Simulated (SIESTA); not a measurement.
A self-consistent single point of BeO (P1, 8 atoms in the cell) with SIESTA.

Method: SIESTA with GGA PBE, numerical atomic orbitals DZP, PseudoDojo PBE standard norm-conserving potentials (rewritten from UPF to PSML).

The change in words: atoms moved at random. Reference geometry:
```
CELL_PARAMETERS angstrom
      2.71731     0.00000     0.00000
     -1.35866     2.35326     0.00000
      0.00000     0.00000     8.89578
ATOMIC_POSITIONS crystal
  Be 0.00000 0.00000 0.00000
  Be 0.00000 0.00000 0.50000
  Be 0.66667 0.33333 0.75018
  Be 0.33333 0.66667 0.25018
  O  0.00000 0.00000 0.81216
  O  0.00000 0.00000 0.31216
  O  0.66667 0.33333 0.56329
  O  0.33333 0.66667 0.06329
```

Reference input (self-consistent single point, DFT, GGA PBE, numerical atomic orbitals DZP, PseudoDojo PBE standard norm-conserving potentials (rewritten from UPF to PSML)): XC.functional = GGA; XC.authors = PBE; potentials = PseudoDojo PBE standard; PAO.BasisSize = DZP; PAO.EnergyShift = 0.01 Ry; MeshCutoff = 350 Ry; kgrid.MonkhorstPack = 14 14 4; OccupationFunction = MP; OccupationMPOrder = 0; ElectronicTemperature = 2320.9 K; PAO.Polarization.NonPerturbative = true; MaxSCFIterations = 150. This run's input differs from it in these lines:

```diff
@@ -18,10 +18,10 @@
 %block AtomicCoordinatesAndAtomicSpecies
-     0.000000000    0.000000000    0.000000000  1
-     0.000000000    0.000000000    8.405294877  1
-     2.567489045    1.482338114   12.610968222  1
-    -0.000003197    2.964680676    4.205673345  1
-     0.000000000    0.000000000   13.652888575  2
-     0.000000000    0.000000000    5.247593698  2
-     2.567489045    1.482338114    9.469237103  2
-    -0.000003197    2.964680676    1.063942226  2
+    -0.058222865   -0.155739045   -0.080522725  1
+     0.043120916    0.116987723    8.419567068  1
+     2.502428914    1.556621116   12.593821421  1
+    -0.010822609    3.070457464    4.338275277  1
+     0.140798407    0.005918982   13.726855170  2
+    -0.071966649   -0.027651563    5.095272944  2
+     2.556317926    1.406716560    9.540312276  2
+     0.033312521    2.920726342    1.022016615  2
 %endblock AtomicCoordinatesAndAtomicSpecies
```

Output (repeated stretches shortened):

```
        iscf     Eharris(eV)        E_KS(eV)     FreeEng(eV)     dDmax    Ef(eV) dHmax(eV)
   scf:    1    -3282.224028    -3326.932179    -3326.932179  0.781706 -9.702200  5.599137
   scf:    2    -3328.868042    -3328.067349    -3328.067349  0.097078 -9.808988  2.293707
   scf:    3    -3328.312466    -3328.239831    -3328.239831  0.064598 -9.611312  1.100904
   scf:    4    -3328.254014    -3328.247776    -3328.247776  0.064667 -9.115059  0.357558
   scf:    5    -3328.247926    -3328.248242    -3328.248242  0.011401 -9.058874  0.209534
   [... 3 lines left out ...]
   scf:    9    -3328.248882    -3328.248882    -3328.248882  0.000051 -8.959198  0.000937
   scf:   10    -3328.248882    -3328.248882    -3328.248882  0.000032 -8.959422  0.000216
   scf:   11    -3328.248882    -3328.248882    -3328.248882  0.000012 -8.959500  0.000025
   scf:   12    -3328.248882    -3328.248882    -3328.248882  0.000002 -8.959506  0.000008
SCF Convergence by DM+H criterion
max |DM_out - DM_in|         :     0.0000017250
max |H_out - H_in|      (eV) :     0.0000079699
SCF cycle converged after 12 iterations

Using DM_out to compute the final energy and forces

siesta: E_KS(eV) =            -3328.2489

siesta: E_KS - E_eggbox =     -3328.2489

siesta: Atomic forces (eV/Ang):
     1    0.549426    0.767279    1.408594
     2   -0.546023   -0.797024   -0.013421
     3    0.920383   -0.211635    1.244856
     4   -0.597942   -0.958633   -2.552025
     5   -1.046362   -0.019934   -1.483230
     6    0.815113    0.978923    2.757364
     7    0.409161    0.732315   -1.440267
     8   -0.487112   -0.501920    0.078008
   Tot    0.016644   -0.010629   -0.000121
   Max    2.757364
   Res    1.114928    sqrt( Sum f_i^2 / 3N )
   Max    2.757364    constrained

   [... lines left out ...]
siesta: FreeEng =     -3328.248882
   [... lines left out ...]
siesta:    -0.014465   -0.015238   -0.001134
siesta:    -0.015238    0.011260   -0.000089
siesta:    -0.001134   -0.000089    0.013275

siesta: Cell volume =         56.884445 Ang**3

siesta: Pressure (static):
siesta:                Solid            Molecule  Units
siesta:          -0.00003656          0.00051936  Ry/Bohr**3
siesta:          -0.00335672          0.04768560  eV/Ang**3
siesta:          -5.37806375         76.40075530  kBar
```

The run converged in 12 iterations. Against the reference run the free energy rises by 65.1 meV/atom, the pressure goes from -6.80 to -0.54 GPa, the largest force goes from 0.234 to 3.037 eV/Å and the gap on the mesh goes from 7.219 to 5.688 eV.

The starting cell was generated: these elements placed on a structure prototype, without a prior relaxation; it need not be a known phase or ordering of this composition. Its lattice was rescaled by a random factor within 2.5 % of one. For this run, on top of that: atoms moved at random. Values carry the incompleteness of an atom-centred basis. Forces in this geometry exceed 1 eV/Å.

Cost on one core of a shared machine: roughly 50 s.
